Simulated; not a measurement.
We look at the energy of one form of C over another. The value is E(A) − E(B), in meV per atom.

A: C (P4₃2₁2), 12 atoms in the cell; this is a structure built by hand that this text hasn't matched to a measured one, k-point mesh 10×10×8 on the run's own vectors.
```
C
1.0
    3.78608     0.00000     0.00000
    0.00000     3.78608     0.00000
    0.00000     0.00000     4.65529
C
12
Direct
  0.92426   0.07574   0.25000
  0.42426   0.42426   0.00000
  0.07574   0.92426   0.75000
  0.57574   0.57574   0.50000
  0.37925   0.83330   0.96701
  0.66670   0.87925   0.71701
  0.62075   0.16670   0.46701
  0.33330   0.12075   0.21701
  0.87925   0.66670   0.28299
  0.16670   0.62075   0.53299
  0.12075   0.33330   0.78299
  0.83330   0.37925   0.03299
```

B: C (graphite, P6₃/mmc), 4 atoms in the cell, k-point mesh 18×18×6 on the run's own vectors.
```
C
1.0
    2.46501     0.00000     0.00000
   -1.23251     2.13476     0.00000
    0.00000     0.00000     6.74110
C
4
Cartesian
  0.00000   0.00000   1.68527
  0.00000   0.00000   5.05582
  0.00000   1.42317   1.68527
  1.23251   0.71159   5.05582
```

Plane-wave PAW calculations with the program, its PAW set soft_1, cutoff 420 eV, 500 eV for r2SCAN. The structures are at rest with PBE+D3(BJ); other levels are single points on them. Neutral cells; Fermi-Dirac smearing of at most 0.05 eV in the solids, energies taken to zero width. The lattices are those relaxed with PBE+D3(BJ), so at other levels the solids can be strained, which adds to the spread. A dispersion term (D3(BJ), or D4 for r2SCAN) was computed beside these levels and is taken off wherever the name lacks it. No zero-point or thermal terms. Cells are local rest points, mostly with their start's symmetry. No phonons were computed, so the higher form may be unstable once its symmetry is let go.

Problem. Give the value at the level r2SCAN.

Solution. 1049 meV/atom for A less B, so C (graphite, P6₃/mmc) (B) lies lower.

Problem. List the value at the remaining levels and say how far they part.

Solution. 
| Method | value (meV/atom) | less r2SCAN |
|---|---|---|
| PBE | 1011 | -38 |
| PBE+D3(BJ) | 972 | -77 |

The levels span 77 meV/atom, from PBE+D3(BJ) (972) to r2SCAN (1049).
